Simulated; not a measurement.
The (11-20) surface of Y2C in its 1x1 cell (cut with top plane C + 2 Y, bottom plane C + 2 Y), outermost plane spacing 1.80 Å in the ideal cut

Computed with r2SCAN, at the PBE geometry (plane waves to 500 eV, PAW).

Slab: 21 atoms, C7Y14, 10.8 Å thick at the start; k 7x6x1, smearing 0.1 eV, dipole-corrected; single point; on the structure that PBE left under its start's symmetry; no spin, no spin-orbit, no U.

```yaml
surface energy (mean of both faces): 1.40 J/m^2
work_function_of_the_top_face: 2.81 eV
cost: roughly 9 core-minutes
```
